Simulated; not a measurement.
Starting geometry of a relaxation of a model of amorphous Ga$_{24}$O$_{38}$Sn, as a machine-learned potential (CHGNet) left it. It is a model cell: composition and starting density were chosen by hand, and all elements were melted together.

```
Ga24SnO38
1.0
    9.23624     0.00000     0.00000
    0.00000     9.23624     0.00000
    0.00000     0.00000     9.23624
Ga O Sn
24 38 1
Direct
  0.66970   0.55842   0.00466
  0.77977   0.76744   0.25840
  0.60463   0.06845   0.28296
  0.18520   0.17450   0.52199
  0.61645   0.88699   0.95266
  0.32947   0.00510   0.10230
  0.99509   0.76959   0.57478
  0.49451   0.15072   0.71118
  0.01466   0.46560   0.03825
  0.00787   0.85722   0.00616
  0.51994   0.63244   0.68999
  0.67244   0.93904   0.57684
  0.22002   0.98292   0.74959
  0.35381   0.86703   0.45209
  0.73846   0.23346   0.03740
  0.06199   0.14227   0.14934
  0.12135   0.67317   0.26906
  0.45181   0.56069   0.25869
  0.29083   0.69600   0.95204
  0.90135   0.08728   0.77021
  0.17680   0.48614   0.70461
  0.65245   0.34194   0.45190
  0.83165   0.44620   0.72064
  0.00830   0.36632   0.39852
  0.99632   0.58728   0.66908
  0.08166   0.12135   0.68988
  0.17279   0.37684   0.53524
  0.51475   0.79768   0.56412
  0.26284   0.20881   0.12524
  0.36414   0.53325   0.07163
  0.48094   0.43461   0.40218
  0.65443   0.50018   0.63665
  0.06203   0.17190   0.36059
  0.41282   0.99954   0.30008
  0.79860   0.25458   0.81221
  0.17595   0.85353   0.55770
  0.32858   0.61354   0.76036
  0.13304   0.94657   0.15584
  0.92776   0.28768   0.10198
  0.31108   0.70181   0.32710
  0.34261   0.08484   0.88845
  0.85172   0.51899   0.92397
  0.15209   0.82904   0.85702
  0.69383   0.24386   0.27116
  0.14940   0.40291   0.89233
  0.09830   0.66961   0.06317
  0.60444   0.69432   0.87039
  0.64217   0.62362   0.20034
  0.41785   0.32981   0.75485
  0.61868   0.99639   0.77737
  0.42023   0.83689   0.02971
  0.84905   0.37243   0.51237
  0.06898   0.47840   0.24764
  0.95326   0.73450   0.36985
  0.81129   0.80736   0.06206
  0.86315   0.90986   0.65063
  0.61792   0.14673   0.54141
  0.63400   0.05555   0.07222
  0.58796   0.36915   0.01093
  0.95877   0.04707   0.95997
  0.34208   0.06365   0.58750
  0.71025   0.91712   0.36951
  0.35748   0.32833   0.96346
```

The numbers are results of PBE, scalar-relativistic without spin-orbit coupling (plane waves to 420 eV, PAW), not measurements. Sampling: the zone centre alone; Fermi-Dirac width 0.02 eV; no spin polarisation. The cell is held.

Cut-offs for bonds: Ga-Ga 2.68 Å, Ga-O 2.52 Å, Ga-Sn 2.87 Å, O-O 1.58 Å, O-Sn 2.46 Å, Sn-Sn 3.06 Å. Two cations that share two anions don't count as bonded, nor two that share one unless they lie closer than Ga-Ga 2.61 Å, Ga-Sn 2.79 Å, Sn-Sn 2.97 Å.

Task: What does the relaxation do?

Result: The energy falls by 6 meV/atom in 11 steps, and the largest force component goes from 0.31 to 0.021 eV/Å. The calculation finished and met its thresholds. Stress components of up to 2.4 GPa stay. Mean coordination at one set of cut-offs (metal atoms count anions alone where O, N, F or Cl are present): Ga 4.58 to 4.54, O 3.05 to 3.03, Sn 6.00 to 6.00.

Task: Which 6 atoms move most, and how (Å, apart from the cell's own change and a common shift)?

Result: 
| atom | dx | dy | dz |
|---|---|---|---|
| O60 | -0.71 | -0.12 | -0.19 |
| Ga16 | 0.25 | 0.24 | 0.25 |
| O44 | 0.21 | -0.26 | -0.09 |
| Ga15 | 0.14 | -0.26 | -0.09 |
| O29 | 0.22 | 0.12 | 0.16 |
| Ga22 | 0.09 | -0.18 | -0.22 |
